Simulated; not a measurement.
Take ZrC in the rock salt structure (space group Fm-3m, No. 225; a = 4.7088 Å; relaxed with 0.1 eV smearing) as the base. Axes: x, y, z lie along the cube axes.

The values are results of Kohn–Sham DFT with the PBE functional, run with PAW and 420 eV plane waves, without spin-orbit coupling, not measurements.

Base values:

| Item | Result |
|---|---|
| Shortest interatomic distance | 2.354 Å |

Modification: uniaxial strain ε_zz = −2.50 %, all other strain components held at zero; the atoms relax in the strained cell.

Task: What does the calculation give for the stress after the change?

Result: The stress (xx, yy, zz, yz, xz, xy; compression positive) amounts to (2.7, 2.7, 13.1, 0.0, 0.0, 0.0) GPa.

Task: How does this affect the energy relative to the base?

Result: The energy rises by 13 meV/atom.

Task: How does this affect the shortest interatomic distance?

Result: The shortest interatomic distance drops by 0.0589 Å (2.354 Å → 2.296 Å).

No phonon test of stability was made. The final runs are not spin-polarised.
